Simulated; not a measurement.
# Zn under a change: 1 layer

Consider Zn in the hcp (Mg type) structure (space group P6_3/mmc, No. 194; a = 2.6226 Å, c = 5.1887 Å). Axes: x lies along a and z along c of the hexagonal cell.

The change: a free-standing slab of 1 layer (1 atom) is cut normal to the z axis, with 15 Å of vacuum and the in-plane cell held at bulk.

Computed with PBE, spin-orbit coupling left out. Γ-centred 20×20×1 mesh, Fermi–Dirac width 0.05 eV.

The shortest interatomic distance remains 262.3 pm and the band gap remains zero. The excess energy per area of both faces (slab less bulk energy over the cell's area: twice a surface energy) comes out as 0.86 J/m².

Final structure:

```
CELL_PARAMETERS angstrom
      2.62263     0.00000     0.00000
      1.31132     2.27126     0.00000
      0.00000     0.00000    15.00000
ATOMIC_POSITIONS crystal
  Zn 0.66667 0.66667 0.50000
```

Cost of the whole job for the changed cell (relaxation, final SCF and bands): very roughly 5 core-seconds.

Slab and bulk share the same 20×20 in-plane k-mesh; the bulk has 9 points along z, where the slab needs only one. Relaxations keep the symmetry of their start, so a distortion to a lower symmetry or another phase is not found.
